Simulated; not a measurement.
Cell of AlP/GaAs zinc blende (001) superlattice Al6Ga6As5P7 on AlP, with like interfaces, with its geometry taken from a PBE run:

```
CELL_PARAMETERS angstrom
      3.89517     0.00000     0.00000
      0.00000     3.89517     0.00000
      0.00000     0.00000    34.11041
ATOMIC_POSITIONS crystal
  Al 0.00000 0.00000 0.04002
  P  0.50000 0.00000 0.08036
  Al 0.50000 0.50000 0.12072
  P  0.00000 0.50000 0.16108
  Al 0.00000 0.00000 0.20144
  P  0.50000 0.00000 0.24179
  Al 0.50000 0.50000 0.28215
  P  0.00000 0.50000 0.32251
  Al 0.00000 0.00000 0.36287
  P  0.50000 0.00000 0.40323
  Al 0.50000 0.50000 0.44357
  P  0.00000 0.50000 0.48376
  Ga 0.00000 0.00000 0.52429
  As 0.50000 0.00000 0.56780
  Ga 0.50000 0.50000 0.61124
  As 0.00000 0.50000 0.65475
  Ga 0.00000 0.00000 0.69827
  As 0.50000 0.00000 0.74179
  Ga 0.50000 0.50000 0.78532
  As 0.00000 0.50000 0.82884
  Ga 0.00000 0.00000 0.87235
  As 0.50000 0.00000 0.91579
  Ga 0.50000 0.50000 0.95930
  P  0.00000 0.50000 0.99983
```

The numbers are results of HSE06 with spin-orbit coupling (plane waves to 420 eV, PAW), not measurements.  Its k-point mesh 4×4×1, Fermi–Dirac width 0.01 eV. HSE06 ran on meshes of its own (4×4×1); its edges and gaps are taken over the mesh and over extra points off it, mostly where PBE has its edges.

**Question.** Give the plane-averaged electrostatic potential energy of an electron along the normal (the smooth PAW potential), about its mean over the cell. Its shape near the atoms and its step between the two layers depend on the PAW set, so they aren't the true potential's, and the step alone is no band offset.

**Answer.** 
| z (Å) | V (eV) |
|---|---|
| 0.000 | -3.37 |
| 0.569 | -0.67 |
| 1.137 | 0.82 |
| 1.706 | 0.70 |
| 2.274 | -1.31 |
| 2.843 | -3.29 |
| 3.411 | -0.15 |
| 3.980 | 0.90 |
| 4.548 | 0.56 |
| 5.117 | -1.92 |
| 5.827 | -2.22 |
| 6.396 | 0.49 |
| 6.964 | 0.92 |
| 7.533 | 0.02 |
| 8.101 | -3.17 |
| 8.670 | -1.62 |
| 9.238 | 0.63 |
| 9.807 | 0.87 |
| 10.375 | -0.36 |
| 10.944 | -3.38 |
| 11.512 | -1.02 |
| 12.081 | 0.75 |
| 12.649 | 0.78 |
| 13.218 | -0.86 |
| 13.786 | -3.40 |
| 14.355 | -0.49 |
| 14.923 | 0.85 |
| 15.492 | 0.64 |
| 16.060 | -1.51 |
| 16.629 | -3.15 |
| 17.339 | 0.24 |
| 17.908 | 0.11 |
| 18.476 | 0.44 |
| 19.045 | 1.73 |
| 19.613 | 2.04 |
| 20.182 | 0.41 |
| 20.750 | 0.16 |
| 21.319 | 0.46 |
| 21.888 | 1.24 |
| 22.456 | 2.44 |
| 23.025 | 0.52 |
| 23.593 | 0.24 |
| 24.162 | 0.36 |
| 24.730 | 0.80 |
| 25.299 | 2.58 |
| 25.867 | 0.82 |
| 26.436 | 0.37 |
| 27.004 | 0.23 |
| 27.573 | 0.50 |
| 28.141 | 2.42 |
| 28.852 | 0.77 |
| 29.420 | 0.35 |
| 29.989 | 0.24 |
| 30.557 | 0.51 |
| 31.126 | 2.44 |
| 31.694 | 1.19 |
| 32.263 | 0.44 |
| 32.831 | 0.10 |
| 33.400 | 0.01 |
| 33.968 | -3.12 |
